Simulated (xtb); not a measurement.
xtb 6.7.1, GFN2-xTB: Hf(OMe)2(Me)(Cp) (C[O][Hf+]([CH3])[O]C.c1cc[cH-]c1), 25 atoms. The geometry is a generated start, not checked to be a minimum at this level.

| Item | Value |
|---|---|
| run flags | --grad |
| method | GFN2-xTB |
| --acc | 1 (default) |
| --etemp (K) | 300 (default) |
| basis functions | 64 |
| valence electrons | 62 |

```xyz
25

Hf     0.1254     0.3269     0.0280
O     -0.5034     0.1770    -1.7333
C     -0.7373    -1.1230    -2.1764
H     -1.8142    -1.3590    -2.1454
H     -0.4061    -1.2262    -3.2197
H     -0.1927    -1.8683    -1.5652
O      1.6392    -0.7916     0.0099
C      2.5119    -0.7545    -1.0771
H      2.5551     0.2549    -1.5244
H      3.5235    -1.0349    -0.7473
H      2.2047    -1.4704    -1.8567
C      0.9952     2.3327    -0.0706
H      0.7272     2.9742     0.7794
H      0.6504     2.8438    -0.9822
H      2.0927     2.3108    -0.1173
C     -1.3928    -1.2651     1.1694
C     -2.1911    -0.1620     0.7933
C     -1.7453     0.9663     1.5116
C     -0.6760     0.5575     2.3458
C     -0.4659    -0.8218     2.1388
H     -1.5751    -2.2982     0.9004
H     -3.0739    -0.2018     0.1687
H     -2.2331     1.9309     1.5374
H     -0.2142     1.1560     3.1189
H      0.1958    -1.4541     2.7139
```

Charge 0 and multiplicity 1 are set for this test and not shown to be the ground state.

One run each on 1 thread. Values of broydamp tried: 0.02, 0.05, 0.1, 0.2, 0.4 (default), 0.6, 0.8, 1.

**Question.** How does the count of SCC iterations change with broydamp, and where is it least?

**Answer.** Fewest SCC iterations, within one of each other: 0.1 with 20, 0.2 with 19, 0.4 (default) with 19. The count rises to 32 at 1. All converge to one solution.

| broydamp | SCC iterations | end |
|---|---|---|
| 0.02 | 31 | same solution |
| 0.05 | 27 | same solution |
| 0.1 | 20 | same solution |
| 0.2 | 19 | same solution |
| 0.4 (default) | 19 | same solution |
| 0.6 | 23 | same solution |
| 0.8 | 24 | same solution |
| 1 | 32 | same solution |
